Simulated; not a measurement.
Take C in the diamond structure (space group Fd-3m, No. 227) as the base.

```yaml
crystal:
  lattice:
    - [0.00000, 1.77690, 1.77690]
    - [1.77690, 0.00000, 1.77690]
    - [1.77690, 1.77690, 0.00000]
  atoms:
    - { symbol: C, position: [0.00000, 0.00000, 0.00000] }
    - { symbol: C, position: [0.25000, 0.25000, 0.25000] }
```

Cartesian axes are those of the cell as printed.

Level of theory: PBEsol, no SOC.

For the base:

| Quantity | Value |
|---|---|
| Band gap | 4.03 eV |
| Valence-band top at Γ | 0.00, 0.00, 0.00 eV |
| Pressure | 0.00 GPa |

Perturbation: compressive biaxial strain of 2.08 % in the plane normal to [111], as in epitaxy on a mismatched substrate; the out-of-plane cell vector and the atoms relax.

Task: What does the calculation give for the out-of-plane strain after the change?

Result: The out-of-plane strain comes out as +0.24 %.

Task: What does the calculation give for the band gap after the change?

Result: The band gap grows by 0.014 eV to 4.05 eV.

Task: What does the calculation give for the valence-band top at Γ after the change?

Result: The valence-band top at Γ (three highest levels, from the VBM) changes from 0.00, 0.00, 0.00 eV to 0.00, 0.00, -0.14 eV.

Task: Estimate the effect on the pressure.

Result: The pressure (mean of the normal stresses, compression positive) goes from zero to 19.42 GPa.

Whether these cells are dynamically stable was not tested.
